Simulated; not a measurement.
Consider Ti-vacancy pair (Ti on one host Cu site, one Cu site vacant) in fcc Cu, neutral cell. The step: the Ti atom itself jumps into the vacancy (Ti-vacancy distance between ideal sites 2.57 Å throughout); the atom moves 2.21 Å along (0.00, 0.43, 0.43) of the unit cell; the moving atom starts with neighbours 4 Cu at 2.55, 2 Cu at 2.59, 4 Cu at 2.66, Cu at 2.72 Å and ends with 4 Cu at 2.55, 2 Cu at 2.59, 4 Cu at 2.66, Cu at 2.72 Å. DFT values are from the program (plane-wave PAW, 420 eV unless said) in a cell of 32 host sites, spin-restricted, static, with no finite-size correction. Forms of the defect that were not tried may lie lower. The start lies 0.080 eV above the lowest site run (PBE). For the PBE band: the saddle point's order was not checked, and it lies on a symmetry element of the cell, where a band can be held.

| Level | Forward barrier (eV) | Cost of the band or of the saddle's single point |
|---|---|---|
| CHGNet universal potential (has no charge state), its own band | 0.48 | - |
| PBE, a 3×3×3 k-point mesh shifted by half a step, band relaxed | 0.48 | around 70 core-minutes (rough) |
| PBE, a 5×5×5 k-point mesh shifted by half a step, same geometries | 0.51 | roughly 12 core-minutes |
| r2SCAN at 500 eV, a 3×3×3 k-point mesh shifted by half a step, same geometries | … | about 10 core-minutes (a rough figure) |

Task: Fill in the missing entries.

Result: 
- r2SCAN at 500 eV, a 3×3×3 k-point mesh shifted by half a step, same geometries, Forward barrier (eV): 0.49

The program is a code for electronic structure.
